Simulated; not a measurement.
Start of a relaxation of (GaAs)2/(InP)16 zinc blende (001) superlattice on InP:

```yaml
crystal:
  lattice:
    - [4.21475, 0.00000, 0.00000]
    - [0.00000, 4.21475, 0.00000]
    - [0.00000, 0.00000, 53.24500]
  atoms:
    - { symbol: Ga, position: [0.00000, 0.00000, 0.00000] }
    - { symbol: As, position: [0.50000, 0.00000, 0.02629] }
    - { symbol: Ga, position: [0.50000, 0.50000, 0.05258] }
    - { symbol: As, position: [0.00000, 0.50000, 0.07887] }
    - { symbol: In, position: [0.00000, 0.00000, 0.10599] }
    - { symbol: P, position: [0.50000, 0.00000, 0.13396] }
    - { symbol: In, position: [0.50000, 0.50000, 0.16192] }
    - { symbol: P, position: [0.00000, 0.50000, 0.18988] }
    - { symbol: In, position: [0.00000, 0.00000, 0.21785] }
    - { symbol: P, position: [0.50000, 0.00000, 0.24581] }
    - { symbol: In, position: [0.50000, 0.50000, 0.27378] }
    - { symbol: P, position: [0.00000, 0.50000, 0.30174] }
    - { symbol: In, position: [0.00000, 0.00000, 0.32970] }
    - { symbol: P, position: [0.50000, 0.00000, 0.35767] }
    - { symbol: In, position: [0.50000, 0.50000, 0.38563] }
    - { symbol: P, position: [0.00000, 0.50000, 0.41360] }
    - { symbol: In, position: [0.00000, 0.00000, 0.44156] }
    - { symbol: P, position: [0.50000, 0.00000, 0.46952] }
    - { symbol: In, position: [0.50000, 0.50000, 0.49749] }
    - { symbol: P, position: [0.00000, 0.50000, 0.52545] }
    - { symbol: In, position: [0.00000, 0.00000, 0.55342] }
    - { symbol: P, position: [0.50000, 0.00000, 0.58138] }
    - { symbol: In, position: [0.50000, 0.50000, 0.60934] }
    - { symbol: P, position: [0.00000, 0.50000, 0.63731] }
    - { symbol: In, position: [0.00000, 0.00000, 0.66527] }
    - { symbol: P, position: [0.50000, 0.00000, 0.69323] }
    - { symbol: In, position: [0.50000, 0.50000, 0.72120] }
    - { symbol: P, position: [0.00000, 0.50000, 0.74916] }
    - { symbol: In, position: [0.00000, 0.00000, 0.77713] }
    - { symbol: P, position: [0.50000, 0.00000, 0.80509] }
    - { symbol: In, position: [0.50000, 0.50000, 0.83305] }
    - { symbol: P, position: [0.00000, 0.50000, 0.86102] }
    - { symbol: In, position: [0.00000, 0.00000, 0.88898] }
    - { symbol: P, position: [0.50000, 0.00000, 0.91695] }
    - { symbol: In, position: [0.50000, 0.50000, 0.94491] }
    - { symbol: P, position: [0.00000, 0.50000, 0.97287] }
```

Level of theory: PBE (plane waves to 420 eV, PAW). Spin–orbit coupling is left out. Its k-point mesh 7×7×1, Fermi–Dirac width 0.01 eV.

Held fixed: cell quantities a, b, angles; free forces relaxed under 0.02 eV/Å.

Task: What does it relax into, and how much energy is released?

Result: The energy falls by 0.156 eV, and the end has space group Pmm2, which the start had and the run cannot lower.

```yaml
crystal:
  lattice:
    - [4.21475, 0.00000, 0.00000]
    - [0.00000, 4.21475, 0.00000]
    - [0.00000, 0.00000, 53.21136]
  atoms:
    - { symbol: Ga, position: [0.00000, 0.00000, 0.99766] }
    - { symbol: As, position: [0.50000, 0.00000, 0.02371] }
    - { symbol: Ga, position: [0.50000, 0.50000, 0.04982] }
    - { symbol: As, position: [0.00000, 0.50000, 0.07570] }
    - { symbol: In, position: [0.00000, 0.00000, 0.10596] }
    - { symbol: P, position: [0.50000, 0.00000, 0.13397] }
    - { symbol: In, position: [0.50000, 0.50000, 0.16201] }
    - { symbol: P, position: [0.00000, 0.50000, 0.18999] }
    - { symbol: In, position: [0.00000, 0.00000, 0.21798] }
    - { symbol: P, position: [0.50000, 0.00000, 0.24596] }
    - { symbol: In, position: [0.50000, 0.50000, 0.27396] }
    - { symbol: P, position: [0.00000, 0.50000, 0.30194] }
    - { symbol: In, position: [0.00000, 0.00000, 0.32992] }
    - { symbol: P, position: [0.50000, 0.00000, 0.35790] }
    - { symbol: In, position: [0.50000, 0.50000, 0.38589] }
    - { symbol: P, position: [0.00000, 0.50000, 0.41386] }
    - { symbol: In, position: [0.00000, 0.00000, 0.44184] }
    - { symbol: P, position: [0.50000, 0.00000, 0.46982] }
    - { symbol: In, position: [0.50000, 0.50000, 0.49780] }
    - { symbol: P, position: [0.00000, 0.50000, 0.52577] }
    - { symbol: In, position: [0.00000, 0.00000, 0.55376] }
    - { symbol: P, position: [0.50000, 0.00000, 0.58173] }
    - { symbol: In, position: [0.50000, 0.50000, 0.60971] }
    - { symbol: P, position: [0.00000, 0.50000, 0.63769] }
    - { symbol: In, position: [0.00000, 0.00000, 0.66568] }
    - { symbol: P, position: [0.50000, 0.00000, 0.69365] }
    - { symbol: In, position: [0.50000, 0.50000, 0.72164] }
    - { symbol: P, position: [0.00000, 0.50000, 0.74962] }
    - { symbol: In, position: [0.00000, 0.00000, 0.77761] }
    - { symbol: P, position: [0.50000, 0.00000, 0.80559] }
    - { symbol: In, position: [0.50000, 0.50000, 0.83358] }
    - { symbol: P, position: [0.00000, 0.50000, 0.86156] }
    - { symbol: In, position: [0.00000, 0.00000, 0.88955] }
    - { symbol: P, position: [0.50000, 0.00000, 0.91754] }
    - { symbol: In, position: [0.50000, 0.50000, 0.94552] }
    - { symbol: P, position: [0.00000, 0.50000, 0.97371] }
```
